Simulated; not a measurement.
Base system: ZrSi2 (space group Cmcm, No. 63; a = 3.6746 Å, b = 14.5674 Å, c = 3.6561 Å).

The other end (x = 1) is ZrP$_{2}$ (space group Cmcm, No. 63; a hypothetical phase, not in the database extracts checked): 15.88 Å³/atom, gap zero; this end may not be an ambient phase.

Method: plane-wave PAW DFT at the PBEsol level (unnamed code 420 eV), no SOC.

For the base:

```
Quantity            Value
---------------  --------
Volume per atom  16.31 Å³
```

Modification: a fraction x = 0.375 of the Si sites is given to P, ordered in a cell of 12 atoms (starting symmetry Pm) and fully relaxed.

Starting cell:

```
CELL_PARAMETERS angstrom
      0.00000     0.00000     3.64415
     -7.32520     0.00000     0.00000
      1.83130    -7.25990     0.00000
ATOMIC_POSITIONS crystal
  Si 0.75000 0.97299 0.89195
  Si 0.75000 0.47299 0.89195
  Si 0.25000 0.52701 0.10805
  P  0.25000 0.02701 0.10805
  Si 0.75000 0.62493 0.49970
  P  0.75000 0.12493 0.49970
  P  0.25000 0.87507 0.50030
  Si 0.25000 0.37507 0.50030
  Zr 0.75000 0.80237 0.20948
  Zr 0.75000 0.30237 0.20948
  Zr 0.25000 0.69763 0.79052
  Zr 0.25000 0.19763 0.79052
```

Problem. What does the calculation give for the volume per atom after the change?

Solution. The volume per atom decreases by 0.11 Å³ to 16.20 Å³.

These are small ordered cells, not random alloys; other orderings at the same x differ. Whether these cells are dynamically stable was not tested. All final runs are without spin polarisation. An odd electron count without spin: Zr4Si5P3.
